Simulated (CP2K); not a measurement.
Worked example: relaxation of cell and atoms of LiBe (P2_1/m, 4 atoms in the cell) in CP2K.

Level of theory: PBEsol, GPW, DZVP-MOLOPT-SR-GTH basis, GTH-PBE potentials (GTH_POTENTIALS) run with CP2K.

```
LiBe
1.0
    2.29599     0.00000     0.00000
    0.00000     3.61277     0.00000
   -0.40174     0.00000     5.51352
Li Be
2 2
Cartesian
  1.62959   0.90319   0.85382
  0.26466   2.70958   4.65970
  1.50526   0.90319   3.17673
  0.38899   2.70958   2.33680
```

Reference input (self-consistent single point, DFT PBEsol, GPW, DZVP-MOLOPT-SR-GTH basis, GTH-PBE potentials (GTH_POTENTIALS)): CUTOFF = 600 Ry; REL_CUTOFF = 60 Ry; SMEAR/METHOD = GAUSSIAN; SIGMA = 0.272 eV; KPOINTS/SCHEME = MONKHORST-PACK 11 7 5; XC_FUNCTIONAL = PBE:PBESOL; Li/BASIS_SET = DZVP-MOLOPT-SR-GTH; Li/POTENTIAL = GTH-PBE-q3; Be/BASIS_SET = DZVP-MOLOPT-SR-GTH; Be/POTENTIAL = GTH-PBE-q4; METHOD = GPW; EPS_DEFAULT = 1e-10. This run's input differs from it in these lines:

```diff
@@ -2,3 +2,3 @@
   PROJECT libe
-  RUN_TYPE ENERGY_FORCE
+  RUN_TYPE CELL_OPT
   PRINT_LEVEL LOW
@@ -14,2 +14,3 @@
       EPS_DEFAULT 1E-10
+      EXTRAPOLATION USE_GUESS
     &END QS
@@ -22,3 +23,3 @@
       SCF_GUESS ATOMIC
-      EPS_SCF 1E-6
+      EPS_SCF 1E-7
       MAX_SCF 100
@@ -93,2 +94,20 @@
 &END FORCE_EVAL
+&MOTION
+  &CELL_OPT
+    OPTIMIZER BFGS
+    MAX_ITER 60
+    MAX_FORCE 4E-4
+    RMS_FORCE 3E-4
+    EXTERNAL_PRESSURE [GPa] 0
+    PRESSURE_TOLERANCE [bar] 200
+  &END CELL_OPT
+  &PRINT
+    &CELL ON
+    &END CELL
+    &RESTART OFF
+    &END RESTART
+    &RESTART_HISTORY OFF
+    &END RESTART_HISTORY
+  &END PRINT
+&END MOTION
```

Log, with long lists cut:

```
 SCF WAVEFUNCTION OPTIMIZATION

  Step     Update method      Time    Convergence         Total energy    Change
     1 NoMix/Diag. 0.20E+00      -     1.10393643       -44.6806437835 -4.47E+01
     2 Broy./Diag. 0.20E+00      -     0.06928858       -43.9148764679  7.66E-01
     3 Broy./Diag. 0.20E+00      -     0.13433884       -43.9510728608 -3.62E-02
     4 Broy./Diag. 0.20E+00      -     0.03558369       -43.9829235811 -3.19E-02
     5 Broy./Diag. 0.20E+00      -     0.01299152       -43.9667142200  1.62E-02
     6 Broy./Diag. 0.20E+00      -     0.00021061       -43.9723593250 -5.65E-03
   [... 2 lines left out ...]
     9 Broy./Diag. 0.20E+00      -     0.00001135       -43.9722688273  2.46E-05
    10 Broy./Diag. 0.20E+00      -     0.00000011       -43.9722681071  7.20E-07
    11 Broy./Diag. 0.20E+00      -     0.00000068       -43.9722685268 -4.20E-07
    12 Broy./Diag. 0.20E+00      -     5.1490E-09       -43.9722686363 -1.10E-07
  *** SCF run converged in    12 steps ***

  Overlap energy of the core charge distribution:               0.00000000000007
  Self energy of the core charge distribution:                -40.46975281986791
  Core Hamiltonian energy:                                      1.57770803757913
  Hartree energy:                                               3.99439964698202
  Exchange-correlation energy:                                 -9.07335948330816
  Smearing free energy correction:                             -0.00126401771435
  Fermi energy:                                                 0.11501531478134

  Total energy:                                               -43.97226863632518
  Total energy (extrapolated to sigma->0):                    -43.97163662746800

   [... lines left out ...]
  Fermi energy:                                                 0.11505493558903
  Total energy:                                               -43.97227550538022
 OPT| Pressure deviation [bar]                                    948.0834351805
 OPT| Pressure tolerance [bar]                                    200.0000000000
 OPT| Pressure is converged                                                   NO
  Fermi energy:                                                 0.11501881344833
  Total energy:                                               -43.97233100554365
 OPT| Pressure deviation [bar]                                   -154.7549794862
 OPT| Pressure tolerance [bar]                                    200.0000000000
 OPT| Pressure is converged                                                  YES
   [... lines left out ...]
  Smearing free energy correction:                             -0.00120890810616
  Fermi energy:                                                 0.11501881344833

  Total energy:                                               -43.97233100554365
  Total energy (extrapolated to sigma->0):                    -43.97172655149058

 ENERGY| Total FORCE_EVAL ( QS ) energy [hartree]            -43.972331005543651
```

The run met its stopping criteria, but the pressure test looks only at the mean of the diagonal stresses. A shear stress (xz) of 0.34 GPa remains, against 0.29 GPa in the starting cell, so the angle β isn't fully relaxed.

Summary of the result:
| Quantity | Value |
|---|---|
| Free energy E − TS | -1196.5481 eV |
| Fermi level (on the code's own zero) | 3.13 eV |
| Pressure | -0.02 GPa |
| Largest force (vector length) | 0.008 eV/Å |
| Final cell | a = 2.2941 Å, b = 3.6095 Å, c = 5.5367 Å, α = γ = 90.00°, β = 94.10° |
| Final volume per atom | 11.43 Å³ |
| Relaxation steps | 8 |

The starting cell comes from a database of computed structures (which also holds hypothetical and non-ambient phases and stackings), without a prior relaxation at this level. Values carry the incompleteness of an atom-centred basis. The potentials were made for another functional than the one used.

Cost on one core of a shared machine: roughly 4 min.
